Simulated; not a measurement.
Starting geometry of a relaxation of a model of amorphous Al40O62 on silicon (111), as a machine-learned potential (CHGNet) left it. It is a model cell: composition and starting density were chosen by hand.

```yaml
crystal:
  lattice:
    - [7.73575, 0.00000, 0.00000]
    - [0.00000, 13.39871, 0.00000]
    - [0.00000, 0.00000, 23.42130]
  atoms:
    - { symbol: Si, position: [0.25593, 0.09301, 0.01051] }
    - { symbol: Si, position: [0.06694, 0.35299, 0.00578] }
    - { symbol: Si, position: [0.25981, 0.61853, 0.00912] }
    - { symbol: Si, position: [0.03307, 0.84474, 0.01127] }
    - { symbol: Si, position: [0.76436, 0.07691, 0.01043] }
    - { symbol: Si, position: [0.53610, 0.29017, 0.01382] }
    - { symbol: Si, position: [0.84263, 0.62785, 0.01632] }
    - { symbol: Si, position: [0.52435, 0.84754, 0.01882] }
    - { symbol: Si, position: [0.01703, 0.00695, 0.04697] }
    - { symbol: Si, position: [0.26896, 0.24946, 0.05047] }
    - { symbol: Si, position: [0.04442, 0.51237, 0.04825] }
    - { symbol: Si, position: [0.27373, 0.77066, 0.05321] }
    - { symbol: Si, position: [0.50935, 0.01173, 0.04777] }
    - { symbol: Si, position: [0.80254, 0.24871, 0.04944] }
    - { symbol: Si, position: [0.48447, 0.51755, 0.04214] }
    - { symbol: Si, position: [0.78331, 0.78171, 0.05463] }
    - { symbol: Si, position: [0.00941, 0.00672, 0.14761] }
    - { symbol: Si, position: [0.25953, 0.25567, 0.15017] }
    - { symbol: Si, position: [0.01390, 0.50676, 0.14755] }
    - { symbol: Si, position: [0.26190, 0.75769, 0.15198] }
    - { symbol: Si, position: [0.50812, 0.00851, 0.14825] }
    - { symbol: Si, position: [0.76259, 0.25525, 0.14804] }
    - { symbol: Si, position: [0.50790, 0.50620, 0.14312] }
    - { symbol: Si, position: [0.76286, 0.75754, 0.15220] }
    - { symbol: Si, position: [0.00884, 0.17194, 0.18171] }
    - { symbol: Si, position: [0.26077, 0.42307, 0.18110] }
    - { symbol: Si, position: [0.01265, 0.67158, 0.18248] }
    - { symbol: Si, position: [0.25874, 0.92532, 0.18157] }
    - { symbol: Si, position: [0.50920, 0.17368, 0.18207] }
    - { symbol: Si, position: [0.75728, 0.42316, 0.17775] }
    - { symbol: Si, position: [0.51036, 0.67059, 0.18123] }
    - { symbol: Si, position: [0.75772, 0.92496, 0.18097] }
    - { symbol: Si, position: [0.99971, 0.17156, 0.28151] }
    - { symbol: Si, position: [0.24865, 0.42093, 0.28162] }
    - { symbol: Si, position: [0.00548, 0.66796, 0.28210] }
    - { symbol: Si, position: [0.25252, 0.92377, 0.28112] }
    - { symbol: Si, position: [0.49833, 0.17405, 0.28244] }
    - { symbol: Si, position: [0.74547, 0.42055, 0.27920] }
    - { symbol: Si, position: [0.49992, 0.66923, 0.28163] }
    - { symbol: Si, position: [0.75102, 0.92266, 0.28033] }
    - { symbol: Si, position: [0.24959, 0.08985, 0.31557] }
    - { symbol: Si, position: [0.99531, 0.33866, 0.31229] }
    - { symbol: Si, position: [0.25269, 0.58355, 0.31804] }
    - { symbol: Si, position: [0.00117, 0.83711, 0.31063] }
    - { symbol: Si, position: [0.74702, 0.08880, 0.31330] }
    - { symbol: Si, position: [0.49245, 0.33953, 0.31786] }
    - { symbol: Si, position: [0.75075, 0.58605, 0.31221] }
    - { symbol: Si, position: [0.50151, 0.83867, 0.31261] }
    - { symbol: Si, position: [0.23939, 0.09056, 0.41553] }
    - { symbol: Si, position: [0.97351, 0.34038, 0.41162] }
    - { symbol: Si, position: [0.24109, 0.57493, 0.41985] }
    - { symbol: Si, position: [0.99257, 0.83316, 0.40896] }
    - { symbol: Si, position: [0.73468, 0.08756, 0.41292] }
    - { symbol: Si, position: [0.45545, 0.33820, 0.42023] }
    - { symbol: Si, position: [0.73847, 0.58447, 0.41105] }
    - { symbol: Si, position: [0.49488, 0.84125, 0.41216] }
    - { symbol: Si, position: [0.98794, 0.00172, 0.43474] }
    - { symbol: Si, position: [0.20683, 0.25346, 0.45092] }
    - { symbol: Si, position: [0.97731, 0.50299, 0.44765] }
    - { symbol: Si, position: [0.24815, 0.74760, 0.42951] }
    - { symbol: Si, position: [0.48768, 0.00606, 0.44643] }
    - { symbol: Si, position: [0.71761, 0.25643, 0.43573] }
    - { symbol: Si, position: [0.43536, 0.46788, 0.49107] }
    - { symbol: Si, position: [0.73942, 0.74989, 0.43798] }
    - { symbol: Al, position: [0.61570, 0.34768, 0.67125] }
    - { symbol: Al, position: [0.04839, 0.75008, 0.91694] }
    - { symbol: Al, position: [0.07063, 0.64224, 0.68543] }
    - { symbol: Al, position: [0.98329, 0.82741, 0.81748] }
    - { symbol: Al, position: [0.70974, 0.67725, 0.82307] }
    - { symbol: Al, position: [0.52497, 0.69459, 0.60350] }
    - { symbol: Al, position: [0.77995, 0.18473, 0.82210] }
    - { symbol: Al, position: [0.05592, 0.95631, 0.53063] }
    - { symbol: Al, position: [0.90219, 0.46338, 0.69202] }
    - { symbol: Al, position: [0.46528, 0.91438, 0.71778] }
    - { symbol: Al, position: [0.08064, 0.85121, 0.69568] }
    - { symbol: Al, position: [0.39102, 0.61732, 0.88172] }
    - { symbol: Al, position: [0.28179, 0.44158, 0.70846] }
    - { symbol: Al, position: [0.13622, 0.56549, 0.56462] }
    - { symbol: Al, position: [0.41280, 0.83180, 0.84456] }
    - { symbol: Al, position: [0.42672, 0.06299, 0.82254] }
    - { symbol: Al, position: [0.41505, 0.30105, 0.80827] }
    - { symbol: Al, position: [0.41418, 0.14706, 0.70662] }
    - { symbol: Al, position: [0.39127, 0.67237, 0.73975] }
    - { symbol: Al, position: [0.74792, 0.97228, 0.88127] }
    - { symbol: Al, position: [0.66727, 0.29953, 0.53197] }
    - { symbol: Al, position: [0.18813, 0.40791, 0.90713] }
    - { symbol: Al, position: [0.77985, 0.91935, 0.61852] }
    - { symbol: Al, position: [0.44112, 0.92486, 0.58441] }
    - { symbol: Al, position: [0.72089, 0.76741, 0.70816] }
    - { symbol: Al, position: [0.29038, 0.32679, 0.58724] }
    - { symbol: Al, position: [0.02532, 0.05733, 0.77518] }
    - { symbol: Al, position: [0.58184, 0.14693, 0.60532] }
    - { symbol: Al, position: [0.08861, 0.24392, 0.71225] }
    - { symbol: Al, position: [0.13812, 0.18131, 0.88315] }
    - { symbol: Al, position: [0.07338, 0.58435, 0.80842] }
    - { symbol: Al, position: [0.83294, 0.28748, 0.94418] }
    - { symbol: Al, position: [0.22284, 0.75041, 0.52982] }
    - { symbol: Al, position: [0.86833, 0.52933, 0.90360] }
    - { symbol: Al, position: [0.81895, 0.74697, 0.53736] }
    - { symbol: Al, position: [0.60464, 0.47729, 0.79103] }
    - { symbol: Al, position: [0.01461, 0.19578, 0.57076] }
    - { symbol: Al, position: [0.78197, 0.50700, 0.57207] }
    - { symbol: Al, position: [0.16642, 0.03300, 0.64365] }
    - { symbol: Al, position: [0.56340, 0.40054, 0.91333] }
    - { symbol: O, position: [0.32517, 0.65748, 0.57601] }
    - { symbol: O, position: [0.96228, 0.49953, 0.52339] }
    - { symbol: O, position: [0.19749, 0.08897, 0.82775] }
    - { symbol: O, position: [0.58907, 0.81899, 0.58271] }
    - { symbol: O, position: [0.23598, 0.65585, 0.93513] }
    - { symbol: O, position: [0.88825, 0.64087, 0.94591] }
    - { symbol: O, position: [0.16160, 0.26091, 0.52492] }
    - { symbol: O, position: [0.11772, 0.25656, 0.63159] }
    - { symbol: O, position: [0.78743, 0.41826, 0.93077] }
    - { symbol: O, position: [0.54553, 0.17797, 0.82170] }
    - { symbol: O, position: [0.12986, 0.10074, 0.70836] }
    - { symbol: O, position: [0.98362, 0.94724, 0.65273] }
    - { symbol: O, position: [0.40050, 0.38320, 0.65299] }
    - { symbol: O, position: [0.24600, 0.29653, 0.86226] }
    - { symbol: O, position: [0.91066, 0.22366, 0.88190] }
    - { symbol: O, position: [0.07414, 0.38233, 0.71382] }
    - { symbol: O, position: [0.62902, 0.01273, 0.59305] }
    - { symbol: O, position: [0.91888, 0.75065, 0.67099] }
    - { symbol: O, position: [0.53391, 0.72488, 0.86897] }
    - { symbol: O, position: [0.58351, 0.27089, 0.94285] }
    - { symbol: O, position: [0.67054, 0.89393, 0.68718] }
    - { symbol: O, position: [0.95563, 0.68193, 0.84421] }
    - { symbol: O, position: [0.02708, 0.68830, 0.54713] }
    - { symbol: O, position: [0.65306, 0.57447, 0.01364] }
    - { symbol: O, position: [0.04832, 0.91892, 0.76393] }
    - { symbol: O, position: [0.28718, 0.62574, 0.81155] }
    - { symbol: O, position: [0.00351, 0.54869, 0.63254] }
    - { symbol: O, position: [0.71229, 0.41793, 0.73039] }
    - { symbol: O, position: [0.69623, 0.55045, 0.85422] }
    - { symbol: O, position: [0.37386, 0.10046, 0.63660] }
    - { symbol: O, position: [0.21951, 0.12111, 0.94128] }
    - { symbol: O, position: [0.30499, 0.91532, 0.66191] }
    - { symbol: O, position: [0.60535, 0.36282, 0.83831] }
    - { symbol: O, position: [0.60568, 0.21276, 0.67757] }
    - { symbol: O, position: [0.39111, 0.42536, 0.77292] }
    - { symbol: O, position: [0.93047, 0.19962, 0.76516] }
    - { symbol: O, position: [0.78740, 0.20640, 0.57389] }
    - { symbol: O, position: [0.78879, 0.78010, 0.77915] }
    - { symbol: O, position: [0.18911, 0.81991, 0.86043] }
    - { symbol: O, position: [0.89012, 0.87208, 0.55649] }
    - { symbol: O, position: [0.50561, 0.41397, 0.99887] }
    - { symbol: O, position: [0.77516, 0.41292, 0.62892] }
    - { symbol: O, position: [0.51568, 0.95428, 0.85728] }
    - { symbol: O, position: [0.48050, 0.25441, 0.56975] }
    - { symbol: O, position: [0.27885, 0.57121, 0.69811] }
    - { symbol: O, position: [0.45759, 0.03595, 0.74791] }
    - { symbol: O, position: [0.59064, 0.61097, 0.76619] }
    - { symbol: O, position: [0.96152, 0.56937, 0.74171] }
    - { symbol: O, position: [0.87130, 0.86243, 0.88045] }
    - { symbol: O, position: [0.19323, 0.74161, 0.71859] }
    - { symbol: O, position: [0.38548, 0.48492, 0.89960] }
    - { symbol: O, position: [0.24990, 0.88252, 0.54996] }
    - { symbol: O, position: [0.44610, 0.81865, 0.76923] }
    - { symbol: O, position: [0.70592, 0.63351, 0.57411] }
    - { symbol: O, position: [0.82943, 0.04931, 0.82177] }
    - { symbol: O, position: [0.07808, 0.06857, 0.57499] }
    - { symbol: O, position: [0.61966, 0.43918, 0.53229] }
    - { symbol: O, position: [0.53620, 0.70867, 0.67774] }
    - { symbol: O, position: [0.29060, 0.45183, 0.54863] }
    - { symbol: O, position: [0.30994, 0.24408, 0.74498] }
    - { symbol: O, position: [0.04744, 0.48701, 0.85987] }
    - { symbol: O, position: [0.75479, 0.04561, 0.94125] }
```

All values below come from PBE, scalar-relativistic without spin-orbit coupling (plane waves to 420 eV, PAW). Sampling: a 2×1×1 Γ-centred mesh; Fermi-Dirac width 0.05 eV; no spin polarisation. The cell may change along c alone.

Cut-offs for bonds: Si-Si 2.60 Å, Si-Al 2.55 Å, Si-O 2.12 Å, Al-Al 2.66 Å, Al-O 2.22 Å, O-O 1.58 Å. Two cations that share two anions don't count as bonded, nor two that share one unless they lie closer than Si-Si 2.38 Å, Si-Al 2.48 Å, Al-Al 2.59 Å.

Task: What does the relaxation do?

Result: The energy falls by 23 meV/atom in 24 steps, and the largest force component goes from 1.40 to 0.018 eV/Å. Self-consistency was reached. The volume changes by +1.2 %, to 2457.3 Å³ (the energy change holds a step of up to some meV/atom where a fresh plane-wave basis is taken at the new cell). Stress components of up to 1.4 GPa stay. Mean coordination at one set of cut-offs (metal atoms count anions alone where O, N, F or Cl are present; crystal and film together): Si 3.89 to 3.95, Al 4.30 to 4.25, O 2.98 to 2.95. A later run seeded with moments kept them.

Task: Which 6 atoms move most, and how (Å, apart from the cell's own change and a common shift)?

Result: 
```tsv
atom	dx	dy	dz
Al88	0.38	0.05	-0.88
O145	0.22	0.02	0.80
O128	-0.36	0.17	-0.43
Al104	0.30	0.27	-0.36
O124	0.00	0.45	-0.03
Si14	-0.24	-0.35	-0.09
```
